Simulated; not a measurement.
The parent structure is HgTe in the zinc blende structure (space group F-43m, No. 216).

```
HgTe
1.0
    0.00000     3.28640     3.28640
    3.28640     0.00000     3.28640
    3.28640     3.28640     0.00000
Te Hg
1 1
Direct
  0.75000   0.75000   0.75000
  0.00000   0.00000   0.00000
```

Cartesian axes are those of the cell as printed.

Method: plane-wave PAW DFT at the r2SCAN level (unnamed code 500 eV), scalar-relativistic without spin-orbit coupling.

Base values:

The band gap comes out as zero.

Perturbation: a free-standing slab of 5 layers (10 atoms, 2 a layer) is cut normal to [110], with 15 Å of vacuum and the in-plane cell held at bulk; the atoms are then relaxed.

Task: What does the calculation give for the band gap after the change?

Result: The band gap becomes 0.62 eV (base: zero).

Task: How does this affect the gap character?

Result: The gap character is direct at Γ.

Task: How does this affect the valence-band top at Γ?

Result: The valence-band top at Γ (three highest levels, from the VBM) amounts to 0.00, -0.23, -0.40 eV.

Spin-orbit coupling, missing from the scalar runs, can matter with Hg and Te. Stability against distortions was not tested. All final runs are without spin polarisation. The zero gap of bulk HgTe is a property of the material: its bands are inverted, and the highest filled and lowest empty levels meet at Γ by symmetry. k-point labels follow each cell's own Brillouin zone.
